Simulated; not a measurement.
## Energy of HfO2 (space group No. 160) less that of HfO2 (space group No. 14), by level of theory

The No. 160 cell is a hypothetical layered crystal of the 3R-MoS2 type, not the rhombohedral phase reported in hafnia films; No. 14 is the ordinary monoclinic phase. No measured value is used here.

```csv
level (code),value (meV/atom)
PBE,…
PBEsol,813
PBE-D3(BJ),814
```

Task: What belongs in the gaps?

Result: 
- PBE, value (meV/atom): 771

Density-functional levels without +SOC have no spin–orbit coupling. Each level is taken at its own relaxed cell. The program's density-functional and Hartree–Fock values are scalar-relativistic unless marked +SOC, with PAW data made under PBE.
